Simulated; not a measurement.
A computed series for P: element substitutions

Base system: P in the black-P type structure (space group Cmce, No. 64; a = 3.3022 Å, b = 10.6908 Å, c = 4.4667 Å; layered, stacked along the Cartesian y axis).

Each row replaces one element on all its sites; cell and atoms are relaxed.

Computed with r2SCAN+rVV10 (PAW; 500 eV plane waves; spin-orbit coupling left out).

Candidates:
(a) P → Ga
(b) P → Os
(c) P → As
(d) P → Ru

For the base:

The volume per atom comes out as 19.71 Å³.

Problem. Order them by volume per atom, lowest first.

Solution. (d) P → Ru (14.99 Å³), (b) P → Os (15.73 Å³), (a) P → Ga (17.80 Å³), (c) P → As (23.53 Å³)

Stability against distortions was not tested. As relaxed here, Ga, Os and Ru are hypothetical phases, not in the database extracts checked. All final runs are without spin polarisation. Ga (to Fmmm), Os (to I4/mmm) and Ru (to I4/mmm) changed shape or symmetry markedly on relaxing and may have left the parent's structure type. This is not the structure that As has at room temperature and ambient pressure.
